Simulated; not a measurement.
Step 2 of the relaxation of B vacancy + Te on the As site in zinc-blende BAs, charge −2: positions (Å) and forces (eV/Å). Computed with PBE, PAW (plane waves to 420 eV). 2×2×2 shifted k-points, no spin polarisation. The relaxation began from host sites, with small random moves.

```
63
Lattice="9.6190 0.0000 0.0000 0.0000 0.0000 -9.6190 0.0000 9.6190 0.0000" Properties=species:S:1:pos:R:3:forces:R:3 pbc="T T T"
B     -0.0293     2.4305    -2.4001   -0.0873   -0.1837    0.1105
B      2.3840     2.4051     0.0612    0.2427   -0.1234   -0.3834
B      2.4526     0.0489    -2.4328    0.0186   -0.1585   -0.3648
As     1.1972     3.5905    -1.1910    0.0698    0.2061    0.0304
As     1.1927     1.2361    -3.5917    0.1211   -0.0963   -0.2723
As     3.6185     1.2106    -1.2021   -0.0500    0.3870    0.2353
As     3.6054     3.6111    -3.5987    0.0328    0.0664   -0.0940
B      0.0069     4.8145    -0.0002   -0.1879   -0.0323   -0.0683
B     -0.0527     7.2053    -2.4405    0.3218   -0.4522   -0.1608
B      2.4535     7.1870     0.0385   -0.1632   -0.3504    0.0173
B      2.3961     4.8188    -2.3919   -0.0342   -0.1246    0.0002
Te     1.0606     8.5692    -1.0573    0.1504   -0.0371   -0.0407
As     1.1876     6.0014    -3.6249    0.0034    0.3331    0.2750
As     3.6210     5.9986    -1.1891   -0.1492    0.2634   -0.0864
As     3.6210     8.4286    -3.6313   -0.2066    0.0287    0.3038
B      0.0047     0.0023    -4.8051   -0.0059    0.0275    0.0301
B      0.0199     2.3988    -7.2165    0.1266   -0.0025   -0.0912
B      2.4134     2.4106    -4.8120   -0.1512   -0.0037    0.0327
B      2.3886     0.0580    -7.2074    0.2222   -0.3185    0.0029
As     1.1889     3.6069    -6.0093    0.0926   -0.0911   -0.0787
As     1.1651     1.1516    -8.4507   -0.2614    0.2451    0.0668
As     3.6139     1.1885    -6.0045   -0.0556    0.1823   -0.0285
As     3.6052     3.6071    -8.4284    0.0136    0.0081    0.1445
B     -0.0042     4.8139    -4.8198   -0.0229   -0.0677    0.0276
B     -0.0466     7.2072    -7.2289    0.0554    0.3771    0.1143
B      2.4019     7.2247    -4.8160   -0.0645   -0.0219   -0.0047
B      2.4004     4.7966    -7.2132   -0.0356    0.0875    0.0344
As     1.2009     8.4255    -6.0279   -0.1657   -0.0708   -0.0178
As     1.1801     6.0083    -8.3912    0.3449   -0.0129   -0.1476
As     3.6040     6.0143    -6.0161    0.0391   -0.0239   -0.0559
As     3.6009     8.4278    -8.4057    0.2126    0.0435    0.3366
B      4.8011    -0.0054    -0.0036    0.1620   -0.0043    0.0074
B      4.8235     2.4116    -2.4120   -0.0115   -0.0180    0.1374
B      7.2206     2.3994    -0.0323   -0.1060    0.0477    0.0446
B      7.2151     0.0564    -2.4006    0.0628   -0.1448    0.2112
As     6.0101     3.6150    -1.1852    0.1405   -0.1571   -0.2354
As     6.0197     1.1953    -3.6153   -0.0966    0.1112    0.0458
As     8.4697     1.1788    -1.1475   -0.1061   -0.0595   -0.2136
As     8.4322     3.6101    -3.6128   -0.1221    0.0578   -0.0536
B      4.8120     4.8043     0.0021   -0.0166    0.0273    0.0728
B      4.8033     7.2257    -2.4065    0.0830   -0.0386    0.0799
B      7.2075     7.2087     0.0249    0.0995    0.2432    0.0758
B      7.2163     4.7999    -2.4157   -0.0414    0.1231    0.1853
As     6.0247     8.4184    -1.1982   -0.0457    0.1077   -0.0882
As     6.0094     6.0155    -3.6080    0.0381   -0.0121   -0.0342
As     8.4000     6.0290    -1.1998   -0.0429   -0.3835   -0.0180
As     8.4013     8.4344    -3.5914   -0.2162    0.0889   -0.4292
B      4.8181     0.0023    -4.8144    0.0465    0.0397   -0.0045
B      4.8035     2.3987    -7.2172    0.0816   -0.0054   -0.0346
B      7.2257     2.3966    -4.8106   -0.0097    0.0613   -0.0836
B      7.2205    -0.0294    -7.2327    0.0537   -0.0445    0.0677
As     6.0162     3.6033    -6.0192   -0.0013   -0.0222    0.0375
As     6.0218     1.1962    -8.4208   -0.0290    0.0417   -0.0552
As     8.4208     1.1982    -6.0307   -0.0221   -0.0592    0.0544
As     8.4108     3.5924    -8.4240    0.1371    0.0634    0.0531
B      4.8111     4.8119    -4.8170   -0.0404   -0.0392    0.0852
B      4.8307     7.2082    -7.2138   -0.1909    0.1664   -0.0372
B      7.2119     7.2150    -4.8178    0.0617    0.1157    0.1118
B      7.2162     4.8108    -7.2219    0.0470   -0.0499    0.0146
As     6.0172     8.4305    -6.0101    0.0729   -0.1061   -0.1732
As     6.0172     6.0058    -8.4318   -0.0727    0.0329    0.0999
As     8.4253     6.0138    -6.0147   -0.1354   -0.0102   -0.0198
As     8.4704     8.4795    -8.4893   -0.2066   -0.2573    0.2288
```

The cell's energy here lies 0.099 eV above the relaxed end, reached after 4 steps.
